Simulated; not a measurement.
The parent structure is InP in the zinc blende structure (space group F-43m, No. 216).

```yaml
crystal:
  lattice:
    - [0.00000, 2.97977, 2.97977]
    - [2.97977, 0.00000, 2.97977]
    - [2.97977, 2.97977, 0.00000]
  atoms:
    - { symbol: P, position: [0.75000, 0.75000, 0.75000] }
    - { symbol: In, position: [0.00000, 0.00000, 0.00000] }
```

The other end (x = 1) is AlP in the zinc blende structure (space group F-43m, No. 216): 20.89 Å³/atom, gap 1.63 eV.

All numbers come from PBE (plane waves to 420 eV, PAW, no spin-orbit coupling).

Al replaces a fraction x of In; each row is one arrangement (x, atoms in the cell, starting space group or random), fully relaxed.

One change was made to it. Results:

The valence-band top at Γ (three highest levels, from the VBM) becomes 0.00, 0.00, -0.19 eV (base: 0.00, 0.00, 0.00 eV); the mean first-shell distances is In–P 2.544 Å (end compound 2.581 Å), Al–P 2.396 Å (end compound 2.385 Å); the band gap increases by 1.164 eV to 1.61 eV; the volume per atom decreases by 4.32 Å³ to 22.14 Å³; the mixing energy is +14 meV/atom.

Problem. Which change produced these results?
(A) x(Al) = 0.75, 8 atoms, Amm2
(B) x(Al) = 0.25, 8 atoms, I-42m
(C) x(Al) = 0.75, 8 atoms, P-4m2
(D) x(Al) = 0.25, 8 atoms, P-4m2

Solution. C, x(Al) = 0.75, 8 atoms, P-4m2. For comparison, the band gap in the other runs: x(Al) = 0.75, 8 atoms, Amm2 gives 1.43 eV; x(Al) = 0.25, 8 atoms, P-4m2 gives 0.95 eV; x(Al) = 0.25, 8 atoms, I-42m gives 1.04 eV.

Each cell is one ordered arrangement of few atoms, which overstates ordering effects compared with a random alloy. No phonon test of stability was made.

The program is a quantum-chemistry and plane-wave code.
